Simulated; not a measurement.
The parent structure is BaSi2 (space group P-3m1, No. 164; a = 4.0374 Å, c = 5.1948 Å; a cell from a computed database, its experimental status unchecked; relaxed with 0.1 eV smearing). Axes: x lies along a and z along c of the hexagonal cell.

Computed with DFT with PBEsol, PAW potentials and a 420 eV plane-wave cutoff, without spin-orbit coupling.

Base values:

| Item | Value |
|---|---|
| Shortest interatomic distance | 4.552 bohr |

It is then changed as follows: uniaxial stress, 5 GPa tension along x, with the cell and atoms free to relax against it.

Problem. Predict the new strain response.

Solution. The strain response (xx, yy, zz) is (+11.70, −1.46, −5.14) %. This is more than a small elastic strain: the buckled Si layers become flat under the load, and the space group changes from P-3m1 to Cmmm.

Problem. How does this affect the shortest interatomic distance?

Solution. The shortest interatomic distance decreases by 0.019 bohr, from 4.552 bohr to 4.533 bohr.

Problem. Predict the new energy relative to the base.

Solution. The energy rises by 48 meV/atom.

Beyond what the load breaks, stability against distortions was not tested. The final runs are not spin-polarised.
